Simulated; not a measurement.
# Worked example: self-consistent single point of ZnO (P6_3mc, 4 atoms in the cell) in the unnamed code

Computed with PBE0, default PAW files made with PBE (plane waves; the unnamed code).

Input as run:

Unnamed-code input:
```yaml
# ZnO
crystal:
  lattice:
    - [3.23735000, 0.00000000, 0.00000000]
    - [-1.61867500, 2.80362700, 0.00000000]
    - [0.00000000, 0.00000000, 5.22206000]
  atoms:
    - { symbol: Zn, position: [0.66666700, 0.33333300, 0.50059000] }
    - { symbol: Zn, position: [0.33333300, 0.66666700, 0.00059000] }
    - { symbol: O, position: [0.66666700, 0.33333300, 0.87972000] }
    - { symbol: O, position: [0.33333300, 0.66666700, 0.37972000] }
basis:
  ecutwfc: 30.9 Ry
kpoints:
  mp_grid: { grid: [7, 7, 3] }
hamiltonian:
  xc: pbe0
  pseudopotentials: { kind: paw }
scf:
  occupations: { method: fixed }
output:
  forces: true
  eigenvalues: true
  stress: true
```

Output, abridged:

```
WARN the atoms were moved onto the symmetric positions of the space group found under crystal.symmetry.tolerance 1.0e-5 (fractional …
WARN output.stress: scf.convergence.dr2_threshold = 1e-7 eV (the SCF's general default) is looser than the 4e-10 eV advised for a printed stress (1e-10 eV for …
WARN output.stress: scf.exx.energy_threshold = 1e-6 eV is looser than the 4e-8 eV advised for a stress under a hybrid functional (1e-8 eV for each atom of the …
WARN dft: RAYON_NUM_THREADS=1 ignored (pool sized by the plan → 1); use --threads N
Pseudopotentials: kind: paw
Pseudopotential: Zn, paw, valence charge 12
Pseudopotential: O, paw, valence charge 6
davidson cushion auto → on  (no smearing: the cushion is to keep the highest requested band from converging to the state above it …
Crystal: 4 atoms, lattice volume = 47.397 Å³
Basis set: ecut = 420.4159175005146 eV, 941 PW (Γ), exchange–correlation on 48×48×72 points (8 copies of the dense FFT grid, shifted against one another)
Bands: 22, of which v1, the nominal top of the filled ones, is band 18 counted from 1 (17 counted from 0)
Symmetry: 12 space group operations
Space group: P63mc (ITA 186), of the structure as read, at distance tolerance 3.6e-5 Å
k-points: 16 of 147 (time reversal used)
PAW frozen core: Zn, regenerated for the run's functional, and the local potential with it
PAW frozen core: O, regenerated for the run's functional, and the local potential with it
Initial density: superposition of atomic densities (neutral atoms: chi_scale 0, normalization atom), corrected by the library's trained network
Initial wavefunctions: pseudopotential atomic-orbital guess
Eigensolver: davidson
Functional: x = pbe(κ = 0.804, μ = 0.2195149727645171), c = pbe(β = 0.06672455060314922), warm-up for x = 0.75 pbe(κ = 0.804, μ = 0.2195149727645171) + 0.25 exact, c = pbe(β = 0.06672455060314922)
   [... inner SCF lines left out ...]
SCF 1 stopped early in 3 iterations: F = -7773.669708 eV  dr2 = 1.24e-5
Functional: x = 0.75 pbe(κ = 0.804, μ = 0.2195149727645171) + 0.25 exact, c = pbe(β = 0.06672455060314922)
Exchange kernel: α = 0.2500, full range, Wigner–Seitz truncation, v(0) = 12449.2029 eV·Å³, q-mesh 7×7×3, nearest image of the exchange supercell L = 15.67 Å, …
SCF 2 stopped early in 7 iterations: F = -7773.733146 eV  dr2 = 5.76e-6
hybrid outer 1: dexx = +3.256e-2 eV, tail = 1.04e-4 eV
Exchange kernel: α = 0.2500, full range, Wigner–Seitz truncation, v(0) = 12449.2029 eV·Å³, q-mesh 7×7×3, nearest image of the exchange supercell L = 15.67 Å, …
SCF 3 converged in 6 iterations: F = -7773.732014 eV  dr2 = 1.58e-10
hybrid outer 2: dexx = +1.698e-6 eV, tail = 3.58e-8 eV, Δε = 5.13e-3 eV (about 1.28e-4 eV left of the loop's levels), ΔF = 7.79e-4 eV/Å (tail 2.75e-4)
hybrid SCF converged: 2 outer / 13 inner (+3 warm-up), last move |dexx| = 1.70e-6 eV, tail = 3.58e-8 eV
Stability not checked (fock_operator)
Free energy (F): -7773.732014 eV
Frozen-core exchange: fock
Harris-Foulkes:  -7773.732014 eV  (|F-HF|=9.00e-11)
Internal energy: -7773.732014 eV  (E = F + TS)
E sigma→0 (E₀):  -7773.732014 eV
Fermi energy:    5.611747 eV
--- Per-component energies (eV) ---
  E_band       = -21.677802
  E_kinetic    = 613.441707
  E_local      = -4017.031059  (includes V_loc(G=0)·N_el)
  E_nonlocal   = 1341.945243
  E_hartree    = 1661.596687
  E_xc         = -322.493481
  E_vxc        = -223.351314  (∫ρ·V_xc dr)
  E_exx        = -137.730969  (= α·E_x^exact, valence–valence)
  E_paw        = -3947.607503  (= ΣΔE_a)
  E_vpaw       = -784.417680  (= ΣTr[D̂ρ^β])
  E_aug_tail   = 0.004176  (compensation charges beyond the density's cutoff)
  E_ewald      = -2966.966840
  E_core_change = 1.110025  (= ΣΔE_core)
  E_smearing   = -0.000000  (= −TS)
  E_closure    = -0.000000  (closes the sum)
  Σ components = -7773.732014   (vs F -7773.732014, Δ=-1.82e-12)
--- Forces (eV/Å), atoms counted from 1 ---
  atom   1  Zn     0.00000000     0.00000000    -0.01419861
  atom   2  Zn    -0.00000000    -0.00000000    -0.01419861
  atom   3  O     -0.00000000    -0.00000000     0.01417910
  atom   4  O     -0.00000000     0.00000000     0.01417910
  max |Σ_I F_I| component: 3.90e-5 eV/Å
--- Stress (GPa, compression-positive) ---
        1.020229       0.000000       0.000000
        0.000000       1.020229      -0.000000
       -0.000000       0.000000       0.734843
  P = ⅓ Tr σ = 0.9251 GPa (9.251 kbar)
  The stress holds the Pulay correction. Without it, at fixed plane waves, as pw.x and ABINIT print it: P = 0.3134 GPa
--- Band table (eV; the first three rows and the last of 16) ---
  k-point 0: bands = ["-13.9142", "-13.1599", "-1.1270", "-1.1270", "-1.0948", "-0.9330", "-0.9330", "-0.3590", "-0.0877", "-0.0877", "0.1102", "0.1102", "0.5766", "4.7478", "4.7478", "5.5312", "5.6117", "5.6117", "8.8191", "13.6228", "16.6747", "21.4743"]
  k-point 1: bands = ["-13.7328", "-13.3556", "-1.1651", "-1.0969", "-1.0969", "-1.0009", "-1.0009", "-1.0009", "-0.0232", "-0.0232", "0.0767", "0.0767", "2.0349", "4.1119", "4.9649", "4.9649", "5.3956", "5.3956", "10.4602", "12.6389", "17.5299", "20.0080"]
  k-point 2: bands = ["-13.7989", "-13.1097", "-1.1846", "-1.0645", "-1.0305", "-0.9127", "-0.8404", "-0.3470", "-0.1297", "-0.0915", "0.1190", "0.2886", "0.6376", "3.9872", "4.4628", "4.6929", "5.3777", "5.4526", "9.9666", "14.4686", "16.6078", "19.6686"]
  k-point 15: bands = ["-13.0683", "-13.0003", "-1.0293", "-0.9509", "-0.8062", "-0.6099", "-0.4101", "-0.3613", "-0.0562", "0.0006", "0.2977", "0.4209", "1.3623", "1.6007", "2.3499", "3.3297", "3.8838", "4.3112", "15.2390", "15.6231", "16.8156", "17.3614"]
```

The run converged, with 16 iterations in all over 3 SCF loops.

The starting cell comes from a database of computed structures (which also holds hypothetical and non-ambient phases and stackings), without a prior relaxation at this level. The unnamed code's pressure includes its estimate of the finite-basis (Pulay) stress. Without the estimate this run gives 0.31 GPa.

Cost on one core of a shared machine: roughly 40 s.
